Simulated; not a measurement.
Terminations of the (111) face of rock-salt AgCl against the chemical potential of Cl. Δμ(Cl) runs from -0.90 eV (Ag-rich) to 0 (Cl-rich), a span set by the bulk's formation energy; reservoirs: fcc Ag, ½ Cl2(g). Values are surface energies in J/m², without vibrational terms. Labels give the top and bottom planes; other terminations than these are not in the comparison. Both are polar faces relaxed in 1×1 cells, so larger reconstructions are left out. A negative value means that, at this level, the bulk would gain energy by taking up Cl and forming such faces, so there it is no longer a stable reference.

The numbers are results of PBE (plane waves to 420 eV, PAW), not measurements.

| Δμ(Cl) (eV) | Cl / Cl (excess 1 Cl) | Ag / Ag (excess 1 Ag) |
|---|---|---|
| -0.90 | 0.39 | 1.30 |
| -0.72 | 0.28 | 1.41 |
| -0.54 | 0.17 | 1.51 |
| -0.36 | 0.07 | 1.62 |
| -0.18 | -0.04 | 1.73 |
| 0.00 | -0.14 | 1.83 |
